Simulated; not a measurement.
Output of an unnamed-code run (abridged):

```
WARN the atoms were moved onto the symmetric positions of the space group found under crystal.symmetry.tolerance 1.0e-5 (fractional …
WARN dft: RAYON_NUM_THREADS=1 ignored (pool sized by the plan → 1); use --threads N
Pseudopotentials: kind: paw
Pseudopotential: Zn, paw, valence charge 12
Crystal: 2 atoms, lattice volume = 30.789 Å³
Basis set: ecut = 420 eV, 647 PW (Γ), exchange–correlation on 36×36×72 points (8 copies of the dense FFT grid, shifted against one another)
Bands: 16, of which v1, the nominal top of the filled ones, is band 12 counted from 1 (11 counted from 0)
Symmetry: 12 space group operations
Space group: P-3m1 (ITA 164), of the structure as read, at distance tolerance 3.1e-5 Å
k-points: 144 of 1372
Initial density: superposition of atomic densities (neutral atoms: chi_scale 0, normalization atom), corrected by the library's trained network
Initial wavefunctions: pseudopotential atomic-orbital guess
Eigensolver: davidson
Functional: x = pbe(κ = 0.804, μ = 0.2195149727645171), c = pbe(β = 0.06672455060314922)
SCF iter   1: F=—  HF=-6638.047633 eV  |F-HF|=—  |Δ(HF+E_count)|=         —  Δρ=1.26e-3  dr2=3.34e-4  ethr=1.77e-3  ⟨swp⟩=5.0  Hψ=11376  notcnv=0
all-band conjugate gradients solve this SCF's bands
preconditioner: auto → none
SCF iter   2: F=—  HF=-6638.047749 eV  |F-HF|=—  |Δ(HF+E_count)|=   1.16e-4  Δρ=7.77e-4  dr2=1.50e-4  ethr=1.39e-6  ⟨swp⟩=2.2  Hψ=5231  notcnv=0
SCF iter   3: F=—  HF=-6638.047739 eV  |F-HF|=—  |Δ(HF+E_count)|=   1.04e-5  Δρ=3.95e-4  dr2=2.96e-5  ethr=6.26e-7  ⟨swp⟩=2.0  Hψ=3954  notcnv=0
SCF iter   4: F=—  HF=-6638.047743 eV  |F-HF|=—  |Δ(HF+E_count)|=   4.24e-6  Δρ=1.38e-4  dr2=3.49e-6  ethr=1.23e-7  ⟨swp⟩=2.7  Hψ=4034  notcnv=0
iter 5 did not close the SCF: its close was put off for the readings that it lacked (scf_convergence_deferred on its scf_iter line)
SCF iter   5: F=-6638.047742 eV  HF=-6638.047742 eV  |F-HF|=8.80e-9  |Δ(HF+E_count)|=   1.04e-6  Δρ=1.25e-5  dr2=3.52e-8  ethr=1.45e-8  ⟨swp⟩=2.0  Hψ=3823  notcnv=0
SCF iter   6: F=-6638.047742 eV  HF=-6638.047742 eV  |F-HF|=5.50e-8  |Δ(HF+E_count)|=   3.05e-8  Δρ=1.53e-5  dr2=5.65e-8  ethr=1.47e-10  ⟨swp⟩=3.0  Hψ=9494  notcnv=0
SCF 1 converged in 6 iterations: F = -6638.047742 eV  dr2 = 5.65e-8
SCF converged after 6 iterations
Free energy (F): -6638.047742 eV
Harris-Foulkes:  -6638.047742 eV  (|F-HF|=5.50e-8)
Internal energy: -6638.044441 eV  (E = F + TS)
E sigma→0 (E₀):  -6638.046091 eV
Entropy (-TS):   -0.003301 eV (-1.650 meV/atom)
Fermi energy:    10.833991 eV
--- Per-component energies (eV) ---
  E_band       = 93.830992
  E_kinetic    = 261.705072
  E_local      = -3091.862710  (includes V_loc(G=0)·N_el)
  E_nonlocal   = 1221.188661
  E_hartree    = 1295.763576
  E_xc         = -275.255652
  E_vxc        = -105.004021  (∫ρ·V_xc dr)
  E_paw        = -3649.739139  (= ΣΔE_a)
  E_vpaw       = -783.736232  (= ΣTr[D̂ρ^β])
  E_aug_tail   = -0.000737  (compensation charges beyond the density's cutoff)
  E_ewald      = -2399.843512
  E_smearing   = -0.003301  (= −TS)
  E_closure    = -0.000000  (closes the sum)
  Σ components = -6638.047742   (vs F -6638.047742, Δ=0.00e0)
--- Forces (eV/Å), atoms counted from 1 ---
  atom   1  Zn     0.00000000     0.00000000    -0.10469526
  atom   2  Zn     0.00000000    -0.00000000     0.10469526
  max |Σ_I F_I| component: 3.70e-17 eV/Å
--- Stress (GPa, compression-positive) ---
       -0.787135       0.000000      -0.000000
        0.000000      -0.787135       0.000000
       -0.000000       0.000000      -1.636003
  P = ⅓ Tr σ = -1.0701 GPa (-10.701 kbar)
  The stress holds the Pulay correction. Without it, at fixed plane waves, as pw.x and ABINIT print it: P = -1.1742 GPa
--- Band table (eV; the first three rows and the last of 144) ---
  k-point 0: bands = ["0.5524", "2.3241", "3.0107", "3.2375", "3.2375", "3.2860", "3.2860", "3.6096", "3.6096", "3.8125", "3.8125", "7.2835", "7.7966", "24.2265", "27.7639", "28.1030"]
  k-point 1: bands = ["0.6735", "2.3117", "3.0139", "3.2361", "3.2361", "3.2807", "3.2807", "3.6234", "3.6234", "3.8056", "3.8056", "5.8499", "9.4973", "22.3275", "28.2241", "28.2241"]
  k-point 2: bands = ["1.0223", "2.2475", "3.0385", "3.2350", "3.2350", "3.2674", "3.2674", "3.6587", "3.6587", "3.7850", "3.7850", "4.5003", "11.6699", "19.4841", "28.5715", "28.5715"]
  k-point 143: bands = ["2.9359", "2.9721", "3.0556", "3.1082", "3.2406", "3.3040", "3.4597", "3.4979", "3.7938", "3.8120", "11.1691", "11.2442", "12.3863", "12.5519", "13.5916", "14.4256"]
```

The structure:

```xyz
2
Lattice="1.3366 -2.3151 0.0000 1.3366 2.3151 0.0000 0.0000 0.0000 4.9748" Properties=species:S:1:pos:R:3 pbc="T T T"
Zn     1.3366     0.7717     1.2937
Zn     1.3366    -0.7717     3.7311
```

### Question
Write an input that gives this output.

### Answer
Other spellings and defaults could give the same log, and not every line can be read from it. The input that was run (DFT, PBE, plane waves, default PAW files):

Unnamed-code input:
```yaml
# Zn
crystal:
  lattice:
    - [1.336650, -2.315146, 0.000000]
    - [1.336650, 2.315146, 0.000000]
    - [0.000000, 0.000000, 4.974750]
  atoms:
    - { symbol: Zn, position: [0.333333, 0.666667, 0.260051] }
    - { symbol: Zn, position: [0.666667, 0.333333, 0.750000] }
basis:
  ecutwfc: 420.0
kpoints:
  mp_grid:
    grid: [14, 14, 7]
hamiltonian:
  xc: pbe
  pseudopotentials:
    kind: paw
scf:
  occupations:
    method: gaussian
    width: 0.1
output:
  forces: true
  eigenvalues: true
  stress: true
```

The starting cell has typed, rounded lattice constants, without a prior relaxation at this level. Its lattice was rescaled by up to half a per cent. One atom was moved a little off its site on purpose. The unnamed code's pressure includes its estimate of the finite-basis (Pulay) stress.

The unnamed code is an electronic-structure program.
